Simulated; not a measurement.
Starting structure for the (310) surface of bcc W in its 1x1 cell, outermost plane spacing 1.01 Å in the ideal cut.

```xyz
11
Lattice="3.1843 0.0000 0.0000 -1.5921 5.0348 0.0000 0.0000 0.0000 26.5000" Properties=species:S:1:pos:R:3 pbc="T T T"
W      1.5921     2.0139     8.2152
W      0.0000     4.0278     9.2222
W      0.0000     1.0070    10.2291
W      1.5921     3.0209    11.2361
W      1.5921     0.0000    12.2430
W      0.0000     2.0139    13.2500
W      1.5921     4.0278    14.2570
W      1.5921     1.0070    15.2639
W      0.0000     3.0209    16.2709
W      0.0000     0.0000    17.2778
W      1.5921     2.0139    18.2848
```

Computed with PBE (plane waves to 420 eV, PAW).

Slab: 11 atoms, 10.1 Å thick at the start (thin: gaps and levels are the slab's own); k 12x8x1, smearing 0.1 eV, dipole-corrected; all atoms relaxed; held to the part of the start's symmetry that mesh and held atoms allow; no spin, no spin-orbit, no U.

Q: Which atoms move most when this structure relaxes, how far, and what energy is gained?

A: the energy falls by 0.57 eV. Moves over a fifth of the largest (Å, atoms counted from 1):

```json
[
 {"atom": "W1", "Δx": "0.00", "Δy": "0.06", "Δz": "0.20"},
 {"atom": "W11", "Δx": "0.00", "Δy": "-0.06", "Δz": "-0.20"},
 {"atom": "W2", "Δx": "0.00", "Δy": "-0.05", "Δz": "0.01"},
 {"atom": "W10", "Δx": "0.00", "Δy": "0.05", "Δz": "-0.01"}
]
```

Path of the relaxation:

```
step  E − E_final (eV)  largest force component (eV/Å)
----  ----------------  ------------------------------
1                0.570                           2.198
2                0.083                           0.739
3                0.057                           0.301
4                0.003                           0.138
5                0.001                           0.062
6                0.000                           0.006
7                0.000                           0.006
```
